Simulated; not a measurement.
## (Li,Na)NbO3: Li$_{3}$NaNb$_{4}$O$_{12}$

A 40-atom cell of (Li,Na)NbO3 started in the LiNbO3 type structure, site fractions Li 0.750, Na 0.250, short-range order +0.11 in the first shell of the mixed sites (0 is random, a negative value favours unlike neighbours), space group Cc at the end.

Computed with PBE (plane waves to 420 eV, PAW). Spin–orbit coupling is left out; the runs are not spin-polarised; PBE gaps are too small against experiment. Its k-point mesh 3×3×3, Fermi–Dirac width 0.01 eV.

| Property | Value |
|---|---|
| volume per atom | 11.37 Å³ |
| Nb–O bonds | 2.023 Å on average, from 1.877 to 2.194 (48) |
| Li–O bonds, the 34 shortest only (longer ones left out) | 2.209 Å on average, from 2.123 to 2.325 |
| PBE gap over the mesh and a search of the zone | 3.37 eV |

```
CELL_PARAMETERS angstrom
      0.00000    -6.11902    -4.66299
     -5.30394     3.06455    -4.66956
      5.30394     3.06455    -4.66956
ATOMIC_POSITIONS crystal
  Na 0.76344 0.76554 0.26423
  Li 0.78207 0.27902 0.78211
  Li 0.28534 0.78060 0.78141
  Li 0.27670 0.28334 0.28415
  Li 0.28207 0.28211 0.77902
  Na 0.26344 0.76423 0.26554
  Li 0.78534 0.28141 0.28060
  Li 0.77670 0.78415 0.78334
  Nb 0.50797 0.49964 0.99854
  Nb 0.49581 0.99982 0.49952
  Nb 0.99821 0.49372 0.50628
  Nb 0.99731 0.00620 0.99486
  Nb 0.99581 0.99952 0.49982
  Nb 0.00797 0.49854 0.99964
  Nb 0.49821 0.00628 0.99372
  Nb 0.49731 0.49486 0.50620
  O  0.72796 0.03582 0.42530
  O  0.73946 0.53950 0.92154
  O  0.23351 0.03878 0.91998
  O  0.23311 0.51505 0.42993
  O  0.92669 0.72856 0.53678
  O  0.91903 0.23699 0.03098
  O  0.43331 0.73483 0.02101
  O  0.41855 0.23242 0.53583
  O  0.02010 0.93471 0.22993
  O  0.03816 0.41584 0.73847
  O  0.53036 0.92302 0.73096
  O  0.54129 0.42817 0.23342
  O  0.03036 0.23096 0.42302
  O  0.04129 0.73342 0.92817
  O  0.53816 0.23847 0.91584
  O  0.52010 0.72993 0.43471
  O  0.22796 0.92530 0.53582
  O  0.23946 0.42154 0.03950
  O  0.73311 0.92993 0.01505
  O  0.73351 0.41998 0.53878
  O  0.91855 0.03583 0.73242
  O  0.93331 0.52101 0.23483
  O  0.42669 0.03678 0.22856
  O  0.41903 0.53098 0.73699
```
